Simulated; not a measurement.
**A computed series for hypothetical P6_422 GaN: carrier doping**

Consider GaN (space group P6_422, No. 181; a = 3.1251 Å, c = 7.3587 Å; a hypothetical phase, not in the database extracts checked).

Carriers are added at fixed cell with a uniform background; the Fermi–Dirac width is that of 300 K.

Computed with an electronic-structure code, PBEsol, PAW, cutoff 420 eV, no SOC.

Notes on the quantities. Fermi level from band edge: Fermi level relative to the doped band's edge (positive inside the band; to 0.05 eV).

```json
[
 {"variant": "undoped", "Fermi level from band edge": "–", "gap between the host's bands": "1.47 eV"},
 {"variant": "electrons 2.0×10^21 cm⁻³", "Fermi level from band edge": "+1.65 eV", "gap between the host's bands": "1.45 eV"},
 {"variant": "electrons 3.0×10^21 cm⁻³", "Fermi level from band edge": "+1.75 eV", "gap between the host's bands": "1.45 eV"},
 {"variant": "electrons 1.0×10^22 cm⁻³", "Fermi level from band edge": "+2.30 eV", "gap between the host's bands": "1.41 eV"},
 {"variant": "electrons 2.0×10^22 cm⁻³", "Fermi level from band edge": "+2.65 eV", "gap between the host's bands": "1.36 eV"},
 {"variant": "holes 2.0×10^21 cm⁻³", "Fermi level from band edge": "+0.20 eV", "gap between the host's bands": "1.50 eV"},
 {"variant": "holes 3.0×10^21 cm⁻³", "Fermi level from band edge": "+0.25 eV", "gap between the host's bands": "1.51 eV"},
 {"variant": "holes 1.0×10^22 cm⁻³", "Fermi level from band edge": "+0.50 eV", "gap between the host's bands": "1.61 eV"},
 {"variant": "holes 2.0×10^22 cm⁻³", "Fermi level from band edge": "+0.70 eV", "gap between the host's bands": "1.75 eV"}
]
```

Carriers are added with a uniform compensating background; total energy and stress of such cells depend on the potential's zero and are not compared; many-body gap narrowing is missing at this level. Stability against distortions was not tested. The base started in P3_121 and relaxed to P6_422 at this level.
